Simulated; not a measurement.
BP under load (space group R3m), the program with PBE with spin-orbit coupling, rigid bands. Condition of this run: uniaxial stress along [111] of -12 GPa (compression positive) (the target of the relaxation). Band gap 1.10 eV, N_c = 5.84e19 cm⁻³ and N_v = 1.38e19 cm⁻³ at 300 K, conductivity masses of 0.353 mₑ (electrons) and 0.383 mₑ (holes). Take k_BT = 0.02585 eV.

Problem. A film of it is 5 nm thick. Estimate the confinement energies in an infinite well.

Solution. ħ²π²/(2m t²) = 0.376 eV·nm²/(m/mₑ × t²) gives 42.6 meV for electrons and 39.3 meV for holes, so the gap would widen to about 1.18 eV. Finite barriers and nonparabolic bands lower this, and with several valleys or bands the heaviest mass along the normal sets the lowest level, not this average.

Problem. Find the intrinsic carrier density and the intrinsic Fermi level.

Solution. n_i = √(N_c N_v) exp(−E_g/2k_BT) = 2.84e19 × exp(−21.27) = 1.6e10 cm⁻³. The level lies (k_BT/2) ln(N_v/N_c) = -19 meV from mid-gap (positive towards the conduction band). Each 0.1 eV added to the gap lowers n_i by a factor of 6.9.

Problem. What thermal injection velocity √(2k_BT/πm) limits a ballistic channel?

Solution. 9.06e6 cm/s for electrons and 8.69e6 cm/s for holes, a ratio of √(m_h/m_e) = 1.04, for dilute carriers.

Rigid bands with the computed gap; masses take one relaxation time for all states. Geometry: cell and atoms relaxed with PBEsol.
